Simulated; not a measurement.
**Band edges of zincblende BAs (F-43m) under uniaxial stress along [110]**

Cell and atoms are relaxed with PBEsol to each stress (compression positive); bands and masses by PBE with spin-orbit coupling, rigid bands (plane waves, PAW). Strains are changes of length against the unloaded cell.

```
CELL_PARAMETERS angstrom
      0.00000     2.38394     2.38394
      2.38394     0.00000     2.38394
      2.38394     2.38394     0.00000
ATOMIC_POSITIONS crystal
  B  0.00000 0.00000 0.00000
  As 0.25000 0.25000 0.25000
```

| stress (GPa) | strain [110] (%) | strain [1−10] (%) | strain [00−1] (%) | gap (eV) | mean mₑ* |
|---|---|---|---|---|---|
| -16.00 | 6.34 | -0.11 | -1.67 | 0.295 | 0.37 |
| -9.60 | 3.48 | -0.06 | -0.90 | 0.713 | 0.35 |
| -3.20 | 1.08 | -0.02 | -0.27 | 1.008 | 0.31 |
| 0 | 0 | 0 | 0 | 1.116 | 0.31 |
| 3.20 | -1.01 | 0.02 | 0.26 | 1.030 | 0.31 |
| 9.60 | -2.88 | 0.06 | 0.72 | 0.825 | 0.31 |

[110] is the direction of the load. Masses are conductivity masses at 300 K in electron masses, harmonic means over x, y and z.

Q: From the two loads next to zero, find the Young modulus and the ratio of transverse to axial strain, taking [1−10].

A: Between -3.20 and 3.20 GPa the strain along [110] changes by -2.09 % and that along [1−10] by 0.04 %. The modulus is 6.40/0.0209 = 310 GPa and the ratio of the strains 0.02 (PBEsol, atoms relaxed).

Q: Is the response still linear at the largest tension?

A: The modulus predicts 5.22 % at -16.00 GPa; the table has 6.34 %, so the crystal is softer there.

Q: How fast does the gap move on either side of zero load?

A: Under tension, (1.008 − 1.116) eV over -3.20 GPa = 34 meV/GPa, or about -10 eV per unit strain; under compression, (1.030 − 1.116) eV over 3.20 GPa = -27 meV/GPa, or about 8.5 eV per unit strain. The two slopes part by 61 meV/GPa; gaps are resolved to about 0.01 eV, which allows 6 meV/GPa, so they differ, even in sign: the gap has a turning point near zero load.

Masses are those of dilute carriers in rigid bands with one relaxation time, without polarons. Third decimals of gaps are kept for the arithmetic. Every relaxation keeps the zincblende phase (space group Imm2 under this load), so a transition, a distortion that breaks the symmetry or fracture can't show.
